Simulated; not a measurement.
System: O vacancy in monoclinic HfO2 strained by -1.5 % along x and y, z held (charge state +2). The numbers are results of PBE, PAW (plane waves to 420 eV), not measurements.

The input:

Input:
```yaml
crystal:
  lattice:
    - [10.16820339, 0.0, 0.0]
    - [0.0, 10.26765729, 0.0]
    - [-1.76965197, 0.0, 10.55307174]
  atoms:
    - { symbol: Hf, position: [0.1477519, 0.2410054, 0.3483607] }
    - { symbol: Hf, position: [0.1389783, 0.2305132, 0.8525941] }
    - { symbol: Hf, position: [0.1373708, 0.7310424, 0.35283] }
    - { symbol: Hf, position: [0.1377977, 0.728552, 0.8548377] }
    - { symbol: Hf, position: [0.637079, 0.2302297, 0.3541129] }
    - { symbol: Hf, position: [0.6372294, 0.230855, 0.8528809] }
    - { symbol: Hf, position: [0.6358939, 0.7254933, 0.3514974] }
    - { symbol: Hf, position: [0.6394416, 0.7293482, 0.8537579] }
    - { symbol: Hf, position: [0.3655102, 0.2694492, 0.144084] }
    - { symbol: Hf, position: [0.3591722, 0.2717283, 0.6459885] }
    - { symbol: Hf, position: [0.3615939, 0.7700114, 0.1475849] }
    - { symbol: Hf, position: [0.3643139, 0.7684058, 0.6484318] }
    - { symbol: Hf, position: [0.8618133, 0.2677801, 0.1489946] }
    - { symbol: Hf, position: [0.8626056, 0.2705928, 0.6467167] }
    - { symbol: Hf, position: [0.8623473, 0.7706335, 0.1451354] }
    - { symbol: Hf, position: [0.8617899, 0.7703249, 0.6473932] }
    - { symbol: Hf, position: [0.3640726, 0.4823277, 0.3981701] }
    - { symbol: Hf, position: [0.3627567, 0.4799623, 0.8970528] }
    - { symbol: Hf, position: [0.3593223, 0.9785075, 0.395919] }
    - { symbol: Hf, position: [0.3641556, 0.9787077, 0.899615] }
    - { symbol: Hf, position: [0.8622872, 0.4790269, 0.3983936] }
    - { symbol: Hf, position: [0.8614718, 0.477284, 0.8974335] }
    - { symbol: Hf, position: [0.8514354, 0.9768904, 0.3965481] }
    - { symbol: Hf, position: [0.8619762, 0.9807472, 0.8961166] }
    - { symbol: Hf, position: [0.1381422, 0.019193, 0.1023201] }
    - { symbol: Hf, position: [0.1377726, 0.0090431, 0.6190505] }
    - { symbol: Hf, position: [0.1374335, 0.5221253, 0.1016806] }
    - { symbol: Hf, position: [0.1382641, 0.5225484, 0.6032568] }
    - { symbol: Hf, position: [0.6385824, 0.0202758, 0.1015585] }
    - { symbol: Hf, position: [0.6348478, 0.0218352, 0.6048744] }
    - { symbol: Hf, position: [0.6397374, 0.5200468, 0.1028839] }
    - { symbol: Hf, position: [0.6398643, 0.5195756, 0.6048783] }
    - { symbol: O, position: [0.0338897, 0.0897712, 0.9259515] }
    - { symbol: O, position: [0.0338396, 0.5867404, 0.4226082] }
    - { symbol: O, position: [0.0321724, 0.5868809, 0.9252468] }
    - { symbol: O, position: [0.5316178, 0.0872983, 0.4251782] }
    - { symbol: O, position: [0.5349138, 0.0873728, 0.9253878] }
    - { symbol: O, position: [0.5354719, 0.5852454, 0.426442] }
    - { symbol: O, position: [0.5354421, 0.5865148, 0.9249112] }
    - { symbol: O, position: [0.4674194, 0.4130532, 0.0743733] }
    - { symbol: O, position: [0.4660608, 0.4137773, 0.5766926] }
    - { symbol: O, position: [0.4665819, 0.9137027, 0.0775311] }
    - { symbol: O, position: [0.4601568, 0.9174567, 0.5766704] }
    - { symbol: O, position: [0.9680757, 0.4085561, 0.0784324] }
    - { symbol: O, position: [0.9652772, 0.416788, 0.577627] }
    - { symbol: O, position: [0.9666124, 0.9113188, 0.0714694] }
    - { symbol: O, position: [0.9554422, 0.925569, 0.5677812] }
    - { symbol: O, position: [0.4639884, 0.3361548, 0.325287] }
    - { symbol: O, position: [0.4638167, 0.3365179, 0.8231991] }
    - { symbol: O, position: [0.4638812, 0.8354171, 0.3274119] }
    - { symbol: O, position: [0.4673079, 0.8366457, 0.8262295] }
    - { symbol: O, position: [0.9627972, 0.3247714, 0.3297233] }
    - { symbol: O, position: [0.966298, 0.3353684, 0.824941] }
    - { symbol: O, position: [0.9594465, 0.8522356, 0.3219572] }
    - { symbol: O, position: [0.9687525, 0.8420157, 0.8203722] }
    - { symbol: O, position: [0.0301439, 0.1525311, 0.1825918] }
    - { symbol: O, position: [0.041731, 0.165426, 0.6724929] }
    - { symbol: O, position: [0.0335674, 0.6642943, 0.1754293] }
    - { symbol: O, position: [0.0361089, 0.6688319, 0.6723427] }
    - { symbol: O, position: [0.5378454, 0.1648867, 0.1742496] }
    - { symbol: O, position: [0.5297822, 0.1633323, 0.6738207] }
    - { symbol: O, position: [0.5327748, 0.660932, 0.1752109] }
    - { symbol: O, position: [0.5360363, 0.664256, 0.6743635] }
    - { symbol: O, position: [0.2247345, 0.375552, 0.4882772] }
    - { symbol: O, position: [0.223525, 0.3712492, 0.9887611] }
    - { symbol: O, position: [0.2246219, 0.8683561, 0.4882458] }
    - { symbol: O, position: [0.2237494, 0.8708523, 0.9903431] }
    - { symbol: O, position: [0.7235967, 0.369879, 0.490214] }
    - { symbol: O, position: [0.7231859, 0.3706019, 0.9897169] }
    - { symbol: O, position: [0.718177, 0.8692309, 0.4885838] }
    - { symbol: O, position: [0.7237831, 0.8716765, 0.9893379] }
    - { symbol: O, position: [0.2769897, 0.1286741, 0.010156] }
    - { symbol: O, position: [0.2459896, 0.1253211, 0.4983306] }
    - { symbol: O, position: [0.2765413, 0.628387, 0.0114732] }
    - { symbol: O, position: [0.2771005, 0.6314053, 0.5106144] }
    - { symbol: O, position: [0.7786697, 0.1288301, 0.0124044] }
    - { symbol: O, position: [0.7749194, 0.1219275, 0.5071743] }
    - { symbol: O, position: [0.778316, 0.6287029, 0.01084] }
    - { symbol: O, position: [0.7779102, 0.6285691, 0.5106298] }
    - { symbol: O, position: [0.2803938, 0.1225709, 0.2592021] }
    - { symbol: O, position: [0.2777895, 0.1197373, 0.7598949] }
    - { symbol: O, position: [0.2753588, 0.6209437, 0.2613372] }
    - { symbol: O, position: [0.2763436, 0.6210667, 0.7612916] }
    - { symbol: O, position: [0.773709, 0.1188024, 0.2634792] }
    - { symbol: O, position: [0.774692, 0.1229392, 0.759886] }
    - { symbol: O, position: [0.7780768, 0.6215801, 0.2609586] }
    - { symbol: O, position: [0.7798197, 0.6223212, 0.7607974] }
    - { symbol: O, position: [0.2223818, 0.3778476, 0.2378081] }
    - { symbol: O, position: [0.2222173, 0.3781161, 0.7373728] }
    - { symbol: O, position: [0.2229027, 0.8792985, 0.2396937] }
    - { symbol: O, position: [0.2249233, 0.8767675, 0.7435662] }
    - { symbol: O, position: [0.7264784, 0.3774601, 0.2404542] }
    - { symbol: O, position: [0.7236145, 0.3791201, 0.7401494] }
    - { symbol: O, position: [0.7204395, 0.8759359, 0.2398993] }
    - { symbol: O, position: [0.7235483, 0.8795608, 0.7380293] }
  symmetry: { detect: false }
basis:
  ecutwfc: 420
  ecutrho_ratio: 4
  xc_grid: 2
kpoints:
  mp_grid: { grid: [1, 1, 1] }
hamiltonian:
  xc: pbe
  dispersion: none
  pseudopotentials: { kind: paw }
total_charge: 2
scf:
  occupations: { method: fermi_dirac, width: 0.01 }
  n_extra_bands: 38
  lower_state_search: "off"
relax:
  f_tol: 0.025
  max_steps: 70
  adjacent_minimum: "off"
  escape_saddle: false
output:
  forces: true
```

Output (shortened: later set-up and iteration lines, positions, band rows cut):

```
Relaxation: its limit of steps is 70 (relax.max_steps)
WARN dft: RAYON_NUM_THREADS=4 ignored (pool sized by the plan → 4); use --threads N
Pseudopotentials: kind: paw
Pseudopotential: Hf, paw, valence charge 26
Pseudopotential: O, paw, valence charge 6
Functional definition: PBE
Crystal: 95 atoms, lattice volume = 1101.779 Å³
Basis set: ecut = 420 eV, 21553 PW (Γ), exchange–correlation on 144×144×144 points (8 copies of the dense FFT grid, shifted against one another)
Bands: 642, of which v1, the nominal top of the filled ones, is band 604 counted from 1 (603 counted from 0)
Symmetry: 1 space group operations
k-points: 1
Initial density: superposition of atomic densities (neutral atoms scaled as one to the charged cell's electrons …
Initial wavefunctions: pseudopotential atomic-orbital guess
Eigensolver: davidson (1 slots, one band per worker (no LLC map))
Functional: x = pbe(κ = 0.804, μ = 0.2195149727645171), c = pbe(β = 0.06672455060314922)
SCF iter   1: F=—  HF=-539035.367026 eV  |F-HF|=—  |Δ(HF+E_count)|=         —  Δρ=9.24e-3  dr2=1.56e0  ethr=1.77e-3  ⟨swp⟩=6.0  Hψ=2119  notcnv=0  defer=27
all-band conjugate gradients solve this SCF's bands
preconditioner: auto → Resta (q_TF=auto, 2.770 Å⁻¹)
SCF iter   2: F=—  HF=-539035.010826 eV  |F-HF|=—  |Δ(HF+E_count)|=   3.56e-1  Δρ=4.58e-3  dr2=5.45e-1  ethr=1.29e-4  ⟨swp⟩=3.0  Hψ=1337  notcnv=0  defer=31
SCF iter   3: F=—  HF=-539034.895958 eV  |F-HF|=—  |Δ(HF+E_count)|=   1.15e-1  Δρ=2.29e-3  dr2=1.01e-1  ethr=4.51e-5  ⟨swp⟩=3.0  Hψ=1229  notcnv=0  defer=31
SCF iter   4: F=—  HF=-539034.839150 eV  |F-HF|=—  |Δ(HF+E_count)|=   5.68e-2  Δρ=1.27e-3  dr2=2.53e-2  ethr=8.36e-6  ⟨swp⟩=3.0  Hψ=1227  notcnv=0  defer=31
SCF iter   5: F=—  HF=-539034.841687 eV  |F-HF|=—  |Δ(HF+E_count)|=   2.54e-3  Δρ=6.23e-4  dr2=4.30e-3  ethr=2.09e-6  ⟨swp⟩=3.0  Hψ=1225  notcnv=0  defer=31
SCF iter   6: F=—  HF=-539034.843962 eV  |F-HF|=—  |Δ(HF+E_count)|=   2.27e-3  Δρ=2.23e-4  dr2=6.47e-4  ethr=3.56e-7  ⟨swp⟩=2.0  Hψ=1219  notcnv=0  defer=31
SCF iter   7: F=—  HF=-539034.844534 eV  |F-HF|=—  |Δ(HF+E_count)|=   5.72e-4  Δρ=8.63e-5  dr2=9.84e-5  ethr=5.35e-8  ⟨swp⟩=2.0  Hψ=1219  notcnv=0  defer=31
SCF iter   8: F=—  HF=-539034.844601 eV  |F-HF|=—  |Δ(HF+E_count)|=   6.70e-5  Δρ=4.09e-5  dr2=1.77e-5  ethr=8.14e-9  ⟨swp⟩=2.0  Hψ=1215  notcnv=0  defer=31
SCF iter   9: F=-539034.844603 eV  HF=-539034.844602 eV  |F-HF|=8.17e-7  |Δ(HF+E_count)|=   1.59e-6  Δρ=1.58e-5  dr2=2.80e-6  ethr=1.29e-9  ⟨swp⟩=5.0  Hψ=2303  notcnv=0
SCF 1 converged in 9 iterations: F = -539034.844603 eV  dr2 = 2.80e-6
relax step   1: F+E_penalty+E_count = -539034.84460295 eV  Δ(F+E_penalty+E_count) = +0.000e0 eV  max|allowed force component| = 3.165e0 eV/Å  Δτ_max = 0.0000 Å  (9 SCF iters, dr2 threshold 1.56e-5 eV, accepted)
density extrapolation: transplant  |δρ|_rms = 6.550e-2 e/Å³  SAD shift = 2.635e-1 e/Å³
SCF 2 converged in 6 iterations: F = -539035.426560 eV  dr2 = 8.39e-5
relax step   2: F+E_penalty+E_count = -539035.42655977 eV  Δ(F+E_penalty+E_count) = -5.820e-1 eV  max|allowed force component| = 8.965e-1 eV/Å  Δτ_max = 0.1693 Å  (6 SCF iters, dr2 threshold 1.00e-4 eV, accepted)
density extrapolation: transplant  |δρ|_rms = 6.545e-2 e/Å³  SAD shift = 1.525e-1 e/Å³
SCF 3 converged in 6 iterations: F = -539035.689556 eV  dr2 = 1.64e-5
relax step   3: F+E_penalty+E_count = -539035.68955551 eV  Δ(F+E_penalty+E_count) = -2.630e-1 eV  max|allowed force component| = 8.885e-2 eV/Å  Δτ_max = 0.0606 Å  (6 SCF iters, dr2 threshold 5.02e-5 eV, accepted)
density extrapolation: transplant  |δρ|_rms = 6.549e-2 e/Å³  SAD shift = 2.760e-2 e/Å³
SCF 4 converged in 8 iterations: F = -539035.692980 eV  dr2 = 3.21e-8
relax step   4: F+E_penalty+E_count = -539035.69297962 eV  Δ(F+E_penalty+E_count) = -3.424e-3 eV  max|allowed force component| = 3.381e-2 eV/Å  Δτ_max = 0.0148 Å  (8 SCF iters, accepted)
density extrapolation: transplant  |δρ|_rms = 6.548e-2 e/Å³  SAD shift = 9.163e-3 e/Å³
SCF 5 converged in 7 iterations: F = -539035.693754 eV  dr2 = 1.35e-8
relax step   5: F+E_penalty+E_count = -539035.69375422 eV  Δ(F+E_penalty+E_count) = -7.746e-4 eV  max|allowed force component| = 3.380e-3 eV/Å  Δτ_max = 0.0053 Å  (7 SCF iters, accepted)
SCF converged after 7 iterations
Free energy (F): -539035.693754 eV
Harris-Foulkes:  -539035.693754 eV  (|F-HF|=5.70e-9)
Internal energy: -539035.693754 eV  (E = F + TS)
E sigma→0 (E₀):  -539035.693754 eV
Fermi energy:    15.940641 eV
--- Per-component energies (eV) ---
  E_band       = 77.293022
  E_kinetic    = 24535.281851
  E_local      = -197416.820453  (includes V_loc(G=0)·N_el)
  E_nonlocal   = -36747.364982
  E_hartree    = 90409.343945
  E_xc         = -14245.403267
  E_vxc        = -14446.354729  (∫ρ·V_xc dr)
  E_paw        = -231638.849122  (= ΣΔE_a)
  E_vpaw       = 43333.704447  (= ΣTr[D̂ρ^β])
  E_aug_tail   = 0.156621  (compensation charges beyond the density's cutoff)
  E_ewald      = -173932.038346
  E_smearing   = -0.000000  (= −TS)
  E_closure    = 0.000000  (closes the sum)
  E_deformation_potential = 46.741389  (in the stress; not in F)
  Σ components = -539035.693754   (vs F -539035.693754, Δ=0.00e0)
  [band-id]    e_kinetic+e_local+e_nonlocal+2·e_hartree+e_vxc+e_vpaw+e_augmentation_tail = 77.290645   (vs E_band 77.293022, Δ=-2.38e-3)
--- Forces (eV/Å), atoms counted from 1 ---
  atom   1  Hf     0.00086115     0.00002313     0.00287993
  atom   2  Hf     0.00055606     0.00134814     0.00006748
  atom   3  Hf    -0.00031469     0.00114007    -0.00123393
  atom   4  Hf     0.00053487    -0.00025234    -0.00065392
  atom   5  Hf     0.00110208     0.00127926    -0.00193843
  atom   6  Hf     0.00005472     0.00033436    -0.00129148
  atom   7  Hf    -0.00069193    -0.00012232    -0.00092259
  atom   8  Hf     0.00119965    -0.00132389    -0.00133547
  atom   9  Hf     0.00213343     0.00131153     0.00251612
  atom  10  Hf    -0.00330178    -0.00010271     0.00026876
  atom  11  Hf    -0.00118101     0.00010025     0.00336427
  atom  12  Hf     0.00022068     0.00094145     0.00015860
  atom  13  Hf    -0.00027060    -0.00194156     0.00184697
  atom  14  Hf    -0.00078534     0.00255651     0.00067836
  atom  15  Hf     0.00105390    -0.00219281     0.00101885
  atom  16  Hf    -0.00159435    -0.00043888    -0.00313146
  atom  17  Hf    -0.00043982     0.00005022    -0.00011549
  atom  18  Hf     0.00037527    -0.00046804     0.00220113
  atom  19  Hf     0.00145118    -0.00098774     0.00060897
  atom  20  Hf     0.00046050    -0.00174204     0.00221756
  atom  21  Hf     0.00156001    -0.00050451    -0.00187545
  atom  22  Hf     0.00131968     0.00034272     0.00074132
  atom  23  Hf     0.00040148     0.00090509    -0.00083234
  atom  24  Hf     0.00019089    -0.00010320    -0.00006628
  atom  25  Hf     0.00144835    -0.00305471     0.00180777
  atom  26  Hf    -0.00000473    -0.00081031     0.00026530
  atom  27  Hf    -0.00164112     0.00034622     0.00065725
  atom  28  Hf    -0.00029510    -0.00031020    -0.00104322
  atom  29  Hf    -0.00084007     0.00120083     0.00013421
  atom  30  Hf    -0.00166508    -0.00082938    -0.00193594
  atom  31  Hf    -0.00013665     0.00153487     0.00062198
  atom  32  Hf    -0.00086457    -0.00056593    -0.00168599
  atom  33  O     -0.00041040    -0.00133526    -0.00140296
  atom  34  O      0.00028295     0.00081618    -0.00008908
  atom  35  O     -0.00146970    -0.00037072    -0.00159182
  atom  36  O     -0.00085429    -0.00081854     0.00169234
  atom  37  O      0.00063104     0.00239168    -0.00048649
  atom  38  O      0.00124277     0.00133815     0.00118757
  atom  39  O     -0.00012740     0.00047086    -0.00013324
  atom  40  O     -0.00221666    -0.00157134    -0.00107261
  atom  41  O      0.00001853    -0.00110865    -0.00011670
  atom  42  O     -0.00002191    -0.00046967    -0.00170612
  atom  43  O      0.00068449    -0.00047542    -0.00122577
  atom  44  O      0.00008851     0.00141999    -0.00015307
  atom  45  O     -0.00084398     0.00003271     0.00055924
  atom  46  O      0.00079885     0.00108468    -0.00188113
  atom  47  O      0.00306631     0.00042962     0.00325821
  atom  48  O     -0.00007731     0.00034126    -0.00178198
  atom  49  O      0.00055002     0.00042202     0.00052833
  atom  50  O     -0.00132304     0.00112491    -0.00185728
  atom  51  O     -0.00206186     0.00229490    -0.00022428
  atom  52  O      0.00098349     0.00019602    -0.00121395
  atom  53  O      0.00051616    -0.00070970    -0.00049879
  atom  54  O      0.00023823    -0.00161975    -0.00108042
  atom  55  O     -0.00040704    -0.00016061     0.00178726
  atom  56  O      0.00007190     0.00219223    -0.00337972
  atom  57  O     -0.00025540    -0.00127799     0.00044077
  atom  58  O     -0.00133656     0.00018040     0.00007814
  atom  59  O     -0.00028354     0.00130796     0.00189379
  atom  60  O      0.00074891    -0.00184460     0.00081979
  atom  61  O      0.00048515     0.00023300     0.00182759
  atom  62  O      0.00122255    -0.00150705     0.00226666
  atom  63  O      0.00006164    -0.00067324     0.00112940
  atom  64  O      0.00103677     0.00059393     0.00020888
  atom  65  O      0.00026441     0.00009810     0.00041027
  atom  66  O     -0.00056686    -0.00134014     0.00188060
  atom  67  O      0.00023260     0.00006213    -0.00184696
  atom  68  O     -0.00156852    -0.00003412     0.00078973
  atom  69  O     -0.00034347     0.00097871    -0.00105917
  atom  70  O     -0.00114525    -0.00108434     0.00034788
  atom  71  O      0.00126715     0.00088018    -0.00077922
  atom  72  O     -0.00150824     0.00029704    -0.00061375
  atom  73  O      0.00140761     0.00137545    -0.00081698
  atom  74  O      0.00043831    -0.00125245     0.00043321
  atom  75  O     -0.00025893    -0.00026546    -0.00037958
  atom  76  O     -0.00054964    -0.00020075    -0.00171398
  atom  77  O     -0.00141734    -0.00015605     0.00228617
  atom  78  O      0.00046936     0.00054842    -0.00062263
  atom  79  O      0.00059903     0.00103971    -0.00025055
  atom  80  O      0.00117901    -0.00009922     0.00027698
  atom  81  O      0.00008935    -0.00052540     0.00081106
  atom  82  O      0.00069692    -0.00044157    -0.00105689
  atom  83  O      0.00027763     0.00047314     0.00057156
  atom  84  O     -0.00145001    -0.00152445    -0.00125634
  atom  85  O     -0.00063777    -0.00083501    -0.00050506
  atom  86  O     -0.00028100    -0.00008415    -0.00010346
  atom  87  O      0.00039408     0.00116796     0.00111726
  atom  88  O      0.00038070     0.00048541     0.00010988
  atom  89  O      0.00030887     0.00016551     0.00116324
  atom  90  O      0.00014454    -0.00005515    -0.00111929
  atom  91  O     -0.00036708    -0.00020499     0.00005881
  atom  92  O     -0.00053661     0.00108005     0.00001587
  atom  93  O      0.00054930    -0.00129950     0.00009214
  atom  94  O     -0.00086847     0.00001367    -0.00086576
  atom  95  O      0.00081664     0.00010345     0.00088724
  max |Σ_I F_I| component: 4.75e-5 eV/Å
--- Band table ---
  band table: none
--- Relaxed structure (5 steps of the walk, 5 accepted, 0 SCFs on fresh bases) ---
  F+E_penalty+E_count = -539035.69375422 eV   max|allowed force component| = 3.380e-3 eV/Å
```
